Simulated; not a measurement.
A run: Mg2Si with a change (Si → C); Kohn–Sham DFT with the PBE functional, run with PAW and 420 eV plane waves, no spin-orbit coupling.

Input:

Input:
```yaml
crystal:
  lattice:
    - [0, 2.7298799135, 2.7298799135]
    - [2.7298799135, 0, 2.7298799135]
    - [2.7298799135, 2.7298799135, 0]
  atoms:
    - { symbol: C, position: [0, 0, 0] }
    - { symbol: Mg, position: [0.25, 0.25, 0.25] }
    - { symbol: Mg, position: [0.75, 0.75, 0.75] }
basis: { ecutwfc: 420, ecutrho_ratio: 4, xc_grid: 2, fft_grid_basis: typed }
kpoints: { mp_grid: { grid: [10, 10, 10] } }
hamiltonian:
  xc: pbe
  dispersion: none
  pseudopotentials: { kind: paw }
scf: { occupations: { method: fermi_dirac, width: 0.05 }, convergence: { dr2_threshold: 0.0000000003 } }
output: { forces: true, stress: true }
checkpoint: { write: state.ck, write_every: 1000 }
```

Output (explanatory and most iteration lines left out):

```
Pseudopotential: C, paw, valence charge 4
Pseudopotential: Mg, paw, valence charge 10
Crystal: 3 atoms, lattice volume = 40.687 Å³
Basis set: ecut = 420 eV, 821 PW (Γ), exchange–correlation on 54×54×54 points (8 copies of the dense FFT grid, shifted against one another)
Bands: 16, of which v1, the nominal top of the filled ones, is band 12 counted from 1 (11 counted from 0)
Symmetry: 48 space group operations
Space group: Fm-3m (ITA 225), of the structure as read, at distance tolerance 3.4e-5 Å
k-points: 47 of 1000
Functional: x = pbe(κ = 0.804, μ = 0.2195149727645171), c = pbe(β = 0.06672455060314922)
SCF iter   1: F=—  HF=-4097.769726 eV  |F-HF|=—  |Δ(HF+E_count)|=         —  Δρ=2.09e-3  dr2=3.23e-3  ethr=1.77e-3  ⟨swp⟩=5.3  Hψ=3687  notcnv=0
SCF iter   2: F=—  HF=-4097.768629 eV  |F-HF|=—  |Δ(HF+E_count)|=   1.10e-3  Δρ=7.91e-4  dr2=3.80e-4  ethr=1.35e-5  ⟨swp⟩=1.8  Hψ=1208  notcnv=0
SCF 1 converged in 7 iterations: F = -4097.768618 eV  dr2 = 1.42e-11
SCF converged after 7 iterations
Free energy (F): -4097.768618 eV
Internal energy: -4097.768609 eV  (E = F + TS)
E sigma→0 (E₀):  -4097.768614 eV
Entropy (-TS):   -0.000009 eV (-0.003 meV/atom)
Fermi energy:    7.962348 eV
--- Forces (eV/Å), atoms counted from 1 ---
  atom   1  C     -0.00000000     0.00000000    -0.00000000
  atom   2  Mg     0.00000000    -0.00000000     0.00000000
  atom   3  Mg     0.00000000    -0.00000000     0.00000000
--- Stress (GPa, compression-positive) ---
        0.005994       0.000000      -0.000000
       -0.000000       0.005994       0.000000
       -0.000000      -0.000000       0.005994
  P = ⅓ Tr σ = 0.0060 GPa (0.060 kbar)
```

Stability against distortions was not tested. The cell was made from Mg2Si by this change: Si → C, and then relaxed. The result is antifluorite Mg2C, a compound that has been made at high pressure.
